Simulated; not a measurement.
Consider a 16-atom cell of Ga(P,As) started in the zinc blende structure, site fractions P 0.500, As 0.500, short-range order -0.17 in the first shell of the mixed sites (0 is random, a negative value favours unlike neighbours), space group Ima2 at the end, an ordered arrangement that its symmetry holds. Its start:

```yaml
crystal:
  lattice:
    - [-0.00036, 5.62431, 5.62392]
    - [5.62431, -0.00036, 5.62392]
    - [5.62394, 5.62394, 0.00000]
  atoms:
    - { symbol: Ga, position: [0.98709, 0.00406, 0.00443] }
    - { symbol: Ga, position: [0.00406, 0.98709, 0.50443] }
    - { symbol: Ga, position: [0.99112, 0.50876, 0.99175] }
    - { symbol: Ga, position: [0.99112, 0.50876, 0.50837] }
    - { symbol: Ga, position: [0.50876, 0.99112, 0.00837] }
    - { symbol: Ga, position: [0.50876, 0.99112, 0.49175] }
    - { symbol: Ga, position: [0.51249, 0.49630, 0.99561] }
    - { symbol: Ga, position: [0.49630, 0.51249, 0.49561] }
    - { symbol: As, position: [0.12521, 0.12521, 0.12479] }
    - { symbol: As, position: [0.12521, 0.12521, 0.62479] }
    - { symbol: As, position: [0.12539, 0.62469, 0.12496] }
    - { symbol: P, position: [0.12533, 0.62474, 0.62496] }
    - { symbol: P, position: [0.62474, 0.12533, 0.12496] }
    - { symbol: As, position: [0.62469, 0.12539, 0.62496] }
    - { symbol: P, position: [0.62486, 0.62486, 0.12514] }
    - { symbol: P, position: [0.62486, 0.62486, 0.62514] }
```

The mixing enthalpy is taken against the end members in the zinc blende type, relaxed in the same cell and mesh.

Levels used, each named beside its values: PBE (plane waves to 420 eV, PAW); HSE06 (plane waves to 420 eV, PAW). Geometries and values that name no level are of the first. Scalar-relativistic, without spin–orbit coupling; PBE gaps are too small against experiment. Its k-point mesh 4×4×4, Fermi–Dirac width 0.01 eV. HSE06 ran on meshes of its own (3×3×3); its edges and gaps are taken over the mesh and over extra points off it, mostly where PBE has its edges.

```
end member  weight  volume per atom (Å³)  PBE gap (eV)
----------  ------  --------------------  ------------
GaP          0.500                 20.88          1.57
GaAs         0.500                 23.70          0.16
```

**Question.** Predict the alloy's volume, bond lengths, mixing enthalpy and gap.

**Answer.** 
* **volume per atom**: 22.22 Å³
* **Ga–P bonds**: 2.407 Å on average, from 2.386 to 2.425 (16)
* **As–Ga bonds**: 2.462 Å on average, from 2.451 to 2.477 (16)
* **mixing enthalpy per site of the mixed sublattice**: 20 meV
* **departure of the mean lattice parameter from Vegard's line**: under 0.15 %, inside the noise of the relaxations
* **PBE gap over the mesh and listed points off it**: 0.78 eV
* **HSE06 gap (3×3×3 mesh)**: 1.65 eV
